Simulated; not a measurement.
Surface energy of the (11-22) surface of hcp Hf in its 1x1 cell, outermost plane spacing 1.35 Å in the ideal cut, worked from total energies, which count from the potentials' own zero.

Calculation: r2SCAN, at the PBE geometry (plane waves to 500 eV, PAW).

Model: 18-atom slab, 10.8 Å thick at the start, 7x7x1 mesh, Fermi-Dirac 0.1 eV, dipole correction, single point; on the structure that PBE left under its start's symmetry; no spin, no spin-orbit, no U.

```
quantity                                               value
-------------------------------------------  ---------------
slab, Hf18                                   -283186.0769 eV
bulk cell, Hf2, on the slab's in-plane mesh   -31466.1215 eV
area of one face                                   33.282 Å²
```

Q: What surface energy follows, as the mean over the slab's two faces?

A: the slab holds N = 9 bulk cells, so E(slab) − N·E(bulk) = 9.017 eV. Divided by 2A = 66.56 Å² this is 135.5 meV/Å², and with 1 eV/Å² = 16.02 J/m², γ = 2.17 J/m².
